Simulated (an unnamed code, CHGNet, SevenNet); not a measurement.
## How the equilibrium lattice constant a of TeO2 (P4₁2₁2, No. 92) moves with the method

No measured value is used here.

| level (code) | value (Å) |
|---|---|
| CHGNet 0.3.0 (CHGNet) | … |
| CHGNet-r²SCAN (CHGNet) | 4.927 |
| SevenNet-0 (SevenNet) | 4.996 |
| LDA (unnamed code) | 4.744 |
| PBE (unnamed code) | 4.997 |
| PBEsol (unnamed code) | … |
| PBE-D3(BJ) (unnamed code) | 4.865 |
| PBE-D4 (unnamed code) | … |
| r²SCAN (unnamed code) | 4.844 |
| r²SCAN-D4 (unnamed code) | 4.806 |
| r²SCAN+rVV10 (unnamed code) | 4.787 |

Question: What belongs in the gaps?

Answer: 
- CHGNet 0.3.0 (CHGNet), value (Å): 5.086
- PBEsol (unnamed code), value (Å): 4.838
- PBE-D4 (unnamed code), value (Å): 4.851

Cutoffs differ between the levels. The unnamed code's density-functional and Hartree–Fock values are scalar-relativistic unless marked +SOC, with PAW data made under PBE.

Machine-learned potentials (CHGNet 0.3.0, CHGNet-r²SCAN, SevenNet-0) are trained on DFT data, which may include these solids.
